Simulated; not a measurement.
**KTaO3: energy against volume**

KTaO3 (cubic perovskite, Pm-3m, 12.345 Å³/atom at rest, cube axes along x, y and z) under an equal strain ε along all three axes. LDA in a plane-wave DFT program (PAW, default set), 420 eV, 8×8×8 Γ-centred mesh, Fermi-Dirac smearing 0.05 eV; ions are relaxed within the symmetry of each cell.

Here V stands for volume and E for E less E0.

```csv
volume (Å³/atom),E less E0 (meV/atom),pressure (GPa)
11.690,26.10,13.40
11.906,11.41,8.55
12.124,2.76,4.09
12.345,0.00,-0.01
12.568,2.77,-3.77
12.794,10.51,-7.22
13.023,23.10,-10.37
13.489,?,?
```

### Question
Using the third-order Birch-Murnaghan form, a cubic in V^(-2/3), estimate the missing E at V = 13.489 from the other rows, showing the fit.

### Answer
With u = V^(-2/3) - 0.187, the rows have u = 0.007144, 0.004789, 0.002483, 0.000214, -0.002007, -0.004192, -0.006341. Least squares gives E = 0.068 - 244.22·u + 539260·u² + 755856·u³. Residuals (row less fit): -0.021, 0.061, -0.038, -0.040, 0.046, -0.002, -0.007; standard error 0.056 (degrees of freedom: 3). Its minimum lies at u = 0.000226, so V0 = (0.187226)^(-3/2) = 12.34. There d²E/du² = 1080000, so B0 = (4/9) × 12.34^(-7/3) × 1080000 × 0.160218 = 218 GPa (the last factor turns the table's units into GPa). At the withheld row, u = -0.010526, so E = 0.068 - 244.22 × (-0.010526) + 539260 × (-0.010526)² + 755856 × (-0.010526)³ = 61.505 meV/atom. The calculation gives 61.53 meV/atom, 0.025 meV/atom above the prediction (0.0 % of the range of E in the table). The row lies outside the fitted rows, so this is an extrapolation. From the scatter of the fitted rows alone, a prediction at this place has a standard error of 0.339 meV/atom, so the miss is 0.1 times that.

The primitive cell can neither tilt nor turn polar against its symmetry, as such crystals can under strain. Other structures, which can take over under pressure, weren't tried. Rows are the converged runs of the series near zero and its far end; series whose fitted rows scatter by over a few per cent of the range, as at a crossing or softening among them, aren't shown in this form.
